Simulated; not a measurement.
Adsorption energy and surface dipole of O on the 1x1 (0001) surface of PdCoO2 (cut with top plane Pd), one in a 1x1 cell, started at the site 'hollow Pd-Pd-Pd over Co at depth 3.0 Å', worked from the runs' numbers; total energies count from the potentials' own zero.

Host crystal: PdCoO2, a metal or without a clear band gap (PBE).

Level of theory: PBE (plane waves to 420 eV, PAW).

Slab: 10 atoms, 12.1 Å thick at the start under the adsorbate; k 12x12x1, smearing 0.1 eV, dipole-corrected; 4 atoms held, the rest relaxed; held to the start's symmetry, so lower structures may exist; no spin (magnetic order not tried), no spin-orbit, no U, no dispersion correction. At the end it is bonded to 3 Pd. In PBE it is, or lies within 0.03 eV of, the lowest of the starts that converged.

```
quantity                                                            value
----------------------------------------------------------  -------------
slab with the adsorbate                                     -34000.622 eV
clean slab, same cell and mesh                              -33435.390 eV
reference, ½ O2(g)                                            -564.968 eV
area of the cell                                                  7.10 Å²
change of the step from the bottom to the top vacuum level       1.818 eV
```

**Question.** What is the adsorption energy against this reference?

**Answer.** E(slab + adsorbate) − E(slab) − E(reference) = -0.26 eV, so in this state the adsorbate is more stable than in the reference, at a coverage of 14.09 a nm².

**Question.** What dipole does adsorption add to the slab along the outward normal (Helmholtz relation, ε₀ = 0.005526 e/(V·Å))?

**Answer.** p = −ε₀·A·ΔV = -0.071 e·Å = -0.34 D; its negative end points to the vacuum, which raises the vacuum level.
